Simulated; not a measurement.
# Several settings converged on SrHI (P4/nmm, 6 atoms in the cell)

```yaml
crystal:
  lattice:
    - [4.30244, 0.00000, 0.00000]
    - [0.00000, 4.30244, 0.00000]
    - [0.00000, 0.00000, 9.12510]
  atoms:
    - { symbol: Sr, position: [0.00000, 0.50000, 0.14468] }
    - { symbol: Sr, position: [0.50000, 0.00000, 0.85532] }
    - { symbol: H, position: [0.50000, 0.50000, 0.00000] }
    - { symbol: H, position: [0.00000, 0.00000, 0.00000] }
    - { symbol: I, position: [0.00000, 0.50000, 0.68477] }
    - { symbol: I, position: [0.50000, 0.00000, 0.31523] }
```

Base method: LDA (PW92), default PAW files made with PBE (plane waves).

Base settings: basis.ecutwfc = 420 eV; kpoints.mp_grid.grid = 6 6 3; hamiltonian.xc = lda; hamiltonian.pseudopotentials = {kind: paw} (the program's default PAW files); scf.occupations.method = fixed.

Core times come from one kind of shared machine, to one figure, and are too rough to rank neighbouring cutoffs; runs under 30 s give none.

**Zone-centre phonons against the cutoff**

In this ladder: phonons.method = dfpt; phonons.dielectric = true; phonons.rigid_motions = translations.

The mesh stays at the base's, so the ladder's end is converged at best in this setting alone.

Frequencies are those of the unrelaxed cell, without the LO-TO term of polar crystals.

Only quantities that move along the ladder and can be compared are tabulated.

```tsv
basis.ecutwfc	highest zone-centre frequency (cm⁻¹)	lowest optical frequency (cm⁻¹)	core time / last (rough)
210 eV	868.7	43.1	0.6
250 eV	869.6	46.4	0.3
295 eV	851.9	47.9	0.5
420 eV	856.0	47.6	0.7
505 eV	855.6	47.6	1
```

Coarsest basis.ecutwfc that holds the lowest optical frequency within 1 cm⁻¹ of the last step, with all finer ones: 295 eV; the step before is off by 1.2 cm⁻¹.

Coarsest basis.ecutwfc that holds the highest zone-centre frequency within 1 cm⁻¹ of the last step, with all finer ones: 420 eV; the step before is off by 3.7 cm⁻¹.

Two neighbours can agree and both be off: 210 eV and 250 eV differ by 0.9 cm⁻¹ in the highest zone-centre frequency, yet lie 13 to 14 cm⁻¹ from the last step.

**The force threshold of a relaxation**

On SrHI (P4mm, 6 atoms in the cell): one atom moved by 0.15 angstrom.

In this ladder: relax = atoms.

The mesh stays at the base's, so the ladder's end is converged at best in this setting alone.

Only quantities that move along the ladder and can be compared are tabulated.

| relax.f_tol | free energy less the last step's (meV/atom) | largest force left (eV/Å) | relaxation steps |
|---|---|---|---|
| 0.2 eV/Å | 0.19 | 0.0318 | 3 |
| 0.05 eV/Å | 0.19 | 0.0321 | 4 |
| 0.02 eV/Å | 0.01 | 0.0125 | 4 |
| 0.001 eV/Å | 0.00 | 0.0003 | 7 |

Coarsest relax.f_tol that holds the free energy within 0.05 meV/atom of the last step, with all finer ones: 0.02 eV/Å; the step before is off by 0.19 meV/atom.

The largest force left is what relax.f_tol bounds, so it stays below each threshold, but it need not fall at every step: 0.2 and 0.05 eV/Å leave nearly the same force.

On the base run: the starting cell comes from a database of computed structures (which also holds hypothetical and non-ambient phases and stackings), without a prior relaxation at this level. Its lattice was rescaled by up to half a per cent.

Keys are those of the program.
